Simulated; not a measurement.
The parent structure is BP in the zinc blende structure (space group F-43m, No. 216; a = 4.548 Å). Axes: x, y, z lie along the cube axes.

Calculations: PBE (PAW, no spin-orbit coupling).

Strains are applied to the cell and any free atomic positions relax; under biaxial strain the out-of-plane vector relaxes too.

One change was made to it. Results:

| quantity | base | after |
|---|---|---|
| band gap | 1.25 eV | 1.22 eV |
| smallest direct gap | 3.39 eV | 3.27 eV |

### Question
Name the change that was made.
A. biaxial strain +0.83 %, plane normal [111], relaxed out of plane
B. biaxial strain −1.67 %, plane normal [111], relaxed out of plane
C. biaxial strain +2.50 %, plane normal [111], relaxed out of plane
D. biaxial strain +2.08 %, plane normal [111], relaxed out of plane
E. biaxial strain −1.25 %, plane normal [111], relaxed out of plane

### Answer
A, biaxial strain +0.83 %, plane normal [111], relaxed out of plane. For comparison, the band gap in the other runs: biaxial strain −1.25 %, plane normal [111], relaxed out of plane gives 1.16 eV; biaxial strain +2.50 %, plane normal [111], relaxed out of plane gives 1.16 eV; biaxial strain −1.67 %, plane normal [111], relaxed out of plane gives 1.12 eV; biaxial strain +2.08 %, plane normal [111], relaxed out of plane gives 1.17 eV.

No phonon test of stability was made.
